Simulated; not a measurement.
A self-consistent single point of Y2In (P3m1, 6 atoms in the cell) with the unnamed code.

Computed with PBEsol, default PAW files made with PBE (plane waves; the unnamed code).

The change in words: lattice scaled by 0.98; kpoints.mp_grid.grid: 5 5 3 → 7 7 5; scf.occupations.width: 0.1 eV → 0.05 eV. Reference geometry:
```xyz
6
Lattice="5.3780 0.0000 0.0000 -2.6890 4.6575 0.0000 0.0000 0.0000 6.7500" Properties=species:S:1:pos:R:3 pbc="T T T"
Y      0.0000     0.0000     0.0500
Y      0.0000     0.0000     3.3750
Y      0.0000     3.1050     5.0625
Y      2.6890     1.5525     1.6875
In     0.0000     3.1050     1.6875
In     2.6890     1.5525     5.0625
```
Moments meant for the start (each program seeds them in its own way; μB, in the order of the atoms Y Y Y Y In In): 1.0 1.0 0.0 0.0 0.0 0.0.

Reference input (self-consistent single point, DFT, PBEsol, plane waves, default PAW files made with PBE): basis.ecutwfc = 420 eV; kpoints.mp_grid.grid = 5 5 3; hamiltonian.xc = pbesol; hamiltonian.pseudopotentials = {kind: paw} (the program's default PAW files); magnetization.spin_polarized = true; scf.occupations.method = gaussian; scf.occupations.width = 0.1 eV. This run's input differs from it in these lines:

Unnamed-code input:
```diff
@@ -3,5 +3,5 @@
   lattice:
-    - [5.378007, 0.000000, 0.000000]
-    - [-2.689004, 4.657491, 0.000000]
-    - [0.000000, 0.000000, 6.750049]
+    - [5.270447, 0.000000, 0.000000]
+    - [-2.635224, 4.564341, 0.000000]
+    - [0.000000, 0.000000, 6.615048]
   atoms:
@@ -16,3 +16,3 @@
 kpoints:
-  mp_grid: { grid: [5, 5, 3] }
+  mp_grid: { grid: [7, 7, 5] }
 hamiltonian:
@@ -23,3 +23,3 @@
 scf:
-  occupations: { method: gaussian, width: 0.1 }
+  occupations: { method: gaussian, width: 0.05 }
 output:
```

The program printed (abridged):

```
SCF iter   1: F=—  HF=-26234.083406 eV  |F-HF|=—  |Δ(HF+E_count)|=         —  Δρ=1.57e-2 (↑1.57e-2 ↓1.31e-2)  dr2=1.16e0  dr2_m=9.95e-2  M=0.880 μB ∫|m|=0.925 μB  β_m=0.30  ethr=1.65e-3  ⟨swp⟩=1.0  Hψ=13642  notcnv=0
Mixer restart at iter 1: flushing history
all-band conjugate gradients solve this SCF's bands
preconditioner: auto → Kerker (q_TF=auto, 2.379 Å⁻¹)
spin=Collinear: Kerker preconditioning applied to the charge; magnetization (m = ρ↑ − ρ↓) channel mixes plain (no charge-response kernel on spin).
   [... lines left out ...]
SCF iter  11: F=—  HF=-26233.682116 eV  |F-HF|=—  |Δ(HF+E_count)|=   5.22e-9  Δρ=2.92e-7 (↑2.83e-7 ↓2.92e-7)  dr2=1.03e-10  dr2_m=8.70e-11  M=0.770 μB ∫|m|=0.800 μB  β_m=0.98  ethr=1.00e-12  ⟨swp⟩=2.7  Hψ=5338  notcnv=0  defer=10
SCF iter  12: F=-26233.682116 eV  HF=-26233.682116 eV  |F-HF|=7.28e-12  |Δ(HF+E_count)|=  3.82e-10  Δρ=6.83e-8 (↑6.83e-8 ↓6.04e-8)  dr2=7.19e-12  dr2_m=3.95e-12  M=0.770 μB ∫|m|=0.800 μB  ethr=1.00e-12  ⟨swp⟩=2.0  Hψ=8185  notcnv=0
SCF 1 converged in 12 iterations: F = -26233.682116 eV  dr2 = 7.19e-12
Magnetization: 0.7704 μB (35.3852 up, 34.6148 down)
Absolute magnetization: 0.7998 μB (∫|ρ↑−ρ↓|, with the PAW one-centre terms)
Spin contamination: 0.0046 ħ² per cell (⟨S²⟩ above its minimum at these occupations)
Per-site moments (μB) at R_I (Å): [(0.13102769601273845, 1.3441421150289), (0.131691800428686, 1.3441421150289), (0.07063651594749881, 1.2551937738036827), (0.07780098189678711, 1.2551937738036827), (-0.003021128437226325, 1.2551937738036827), [...]
Free energy (F): -26233.682116 eV
Internal energy: -26233.671190 eV  (E = F + TS)
E sigma→0 (E₀):  -26233.676653 eV
Entropy (-TS):   -0.010926 eV (-1.821 meV/atom)
Fermi energy:    11.258388 eV
--- Forces (eV/Å), atoms counted from 1 ---
  atom   1  Y     -0.00000000     0.00000000    -0.27102612
   [... lines left out ...]
  atom   6  In    -0.00000000     0.00000000     0.02936127
--- Stress (GPa, compression-positive) ---
        1.986075       0.000000       0.000000
        0.000000       1.986075      -0.000000
        0.000000      -0.000000       1.205145
  P = ⅓ Tr σ = 1.7258 GPa (17.258 kbar)
  The stress holds the Pulay correction. Without it, at fixed plane waves, as pw.x and ABINIT print it: P = 1.7129 GPa
```

The run converged in 12 iterations. Against the reference run the free energy stays essentially unchanged (within 1 meV/atom), the pressure goes from -1.80 to 1.73 GPa, the largest force goes from 0.231 to 0.271 eV/Å and the size of the net moment moves little (0.15 to 0.13 μB/atom).

The starting cell comes from a database of computed structures (which also holds hypothetical and non-ambient phases and stackings), without a prior relaxation at this level. Its lattice was rescaled by up to half a per cent. One atom was moved a little off its site on purpose. For this run, on top of that: lattice scaled by 0.98. The moments shrank to a small part of their start. What is left is a weak itinerant moment in a metal, which can depend on the k-mesh and smearing; no non-magnetic run was compared, so this state need not be the lowest. The unnamed code's pressure includes its estimate of the finite-basis (Pulay) stress.

Cost on one core of a shared machine: roughly 60 s.
